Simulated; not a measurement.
**Zr: response to strain**

The parent structure is Zr in the hcp (Mg type) structure (space group P6_3/mmc, No. 194; a = 3.244 Å, c = 5.158 Å; relaxed with 0.1 eV smearing). Axes: x lies along a and z along c of the hexagonal cell.

Strains are applied to the cell and any free atomic positions relax.

Calculations: r2SCAN, PAW, 500 eV (spin-orbit coupling left out).

Candidates:
(a) uniaxial strain ε_zz = +3.00 %
(b) uniaxial strain ε_zz = +1.00 %
(c) uniaxial strain ε_zz = +2.00 %
(d) uniaxial strain ε_zz = +2.50 %
(e) uniaxial strain ε_zz = +1.50 %

Notes on the quantities. energy relative to the base: free energy F.

**Question.** Order them by energy relative to the base, highest first.

**Answer.** (a) uniaxial strain ε_zz = +3.00 % (+10 meV/atom), (d) uniaxial strain ε_zz = +2.50 % (+7.4 meV/atom), (c) uniaxial strain ε_zz = +2.00 % (+4.7 meV/atom), (e) uniaxial strain ε_zz = +1.50 % (+2.7 meV/atom), (b) uniaxial strain ε_zz = +1.00 % (+1.2 meV/atom)

Stability against distortions was not tested. The final runs are not spin-polarised.
